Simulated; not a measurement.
zinc blende ZnSe, (001) cell, strained to Ge +2.0% (held in plane at the lattice of Ge strained by +2 %): strain +2.60 and +2.60 % in plane, -3.01 % along the normal after relaxing.

```yaml
crystal:
  lattice:
    - [4.15920, 0.00000, 0.00000]
    - [0.00000, 4.15920, 0.00000]
    - [0.00000, 0.00000, 5.56047]
  atoms:
    - { symbol: Zn, position: [0.00000, 0.00000, 0.00000] }
    - { symbol: Se, position: [0.50000, 0.00000, 0.25000] }
    - { symbol: Zn, position: [0.50000, 0.50000, 0.50000] }
    - { symbol: Se, position: [0.00000, 0.50000, 0.75000] }
```

Values marked by level come from PBE (plane waves to 420 eV, PAW); PBE with spin-orbit coupling (plane waves to 420 eV, PAW); HSE06 (plane waves to 420 eV, PAW); HSE06 with spin-orbit coupling (plane waves to 420 eV, PAW). Geometries and values that name no level are of the first. Values not marked SOC have no spin–orbit coupling; PBE gaps are too small against experiment. Its k-point mesh 8×8×6, Fermi–Dirac width 0.01 eV. HSE06 ran on meshes of its own (5×5×4, 4×4×3); its edges and gaps are taken over the mesh and over extra points off it, mostly where PBE has its edges.

All levels ran on one geometry.

```
level       mesh  gap (eV)  valence edge over the mean potential (eV)  conduction edge (eV)
---------  -----  --------  -----------------------------------------  --------------------
PBE        8×8×6      0.94                                       1.31                  2.26
HSE06      5×5×4       [?]                                        [?]                   [?]
PBE+SOC    8×8×6      0.86                                       1.40                  2.26
HSE06+SOC  4×4×3       [?]                                        [?]                   [?]
```

Q: What belongs in the gaps?

A: 
- HSE06, gap (eV): 2.03
- HSE06, valence edge over the mean potential (eV): 0.69
- HSE06, conduction edge (eV): 2.72
- HSE06+SOC, gap (eV): 1.94
- HSE06+SOC, valence edge over the mean potential (eV): 0.79
- HSE06+SOC, conduction edge (eV): 2.73
